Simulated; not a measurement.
Hypothetical CdI2 type HfO2: carrier doping

Take HfO$_{2}$ in the CdI2 type structure (space group P-3m1, No. 164; a = 3.240 Å, c = 4.663 Å; a hypothetical phase, not in the database extracts checked; layered, stacked along the Cartesian z axis) as the base.

Carriers are added at fixed cell with a uniform background, and the atoms are relaxed at each doping, so the gap shifts include the atoms' response. The runs are not spin-polarised, so magnetism of the doped carriers was not tested; the Fermi–Dirac width is that of 300 K.

All numbers come from PBE-D3(BJ) (plane waves to 420 eV, PAW, no spin-orbit coupling), earlier PAW set.

Notes on the quantities. Fermi level from band edge: Fermi level relative to the doped band's edge (positive inside the band; to 0.05 eV).

```
change                    gap between the host's bands  Fermi level from band edge                   gap character
------------------------  ----------------------------  --------------------------  ------------------------------
undoped                                        4.48 eV                           –  indirect, K–Γ (65 % along) → M
electrons 1.5×10^21 cm⁻³                       4.45 eV                    +0.10 eV  indirect, K–Γ (65 % along) → M
electrons 2.0×10^21 cm⁻³                       4.43 eV                    +0.15 eV                               –
electrons 3.0×10^21 cm⁻³                       4.41 eV                    +0.20 eV                               –
electrons 2.0×10^22 cm⁻³                       3.84 eV                    +0.75 eV                 indirect, Γ → M
holes 1.5×10^21 cm⁻³                           4.54 eV                    +0.05 eV  indirect, K–Γ (65 % along) → M
holes 2.0×10^21 cm⁻³                           4.56 eV                    +0.05 eV  indirect, K–Γ (65 % along) → M
holes 3.0×10^21 cm⁻³                           4.59 eV                    +0.05 eV  indirect, K–Γ (65 % along) → M
holes 2.0×10^22 cm⁻³                           5.25 eV                    +0.25 eV  indirect, K–Γ (65 % along) → M
```

Charged cell with a jellium background: band edges are those of the host's band count, energies are not comparable with the neutral cell, and many-body gap narrowing is missing. With Hf present, leaving out spin-orbit coupling can change the band edges. No phonon test of stability was made.

The program is an electronic-structure code.
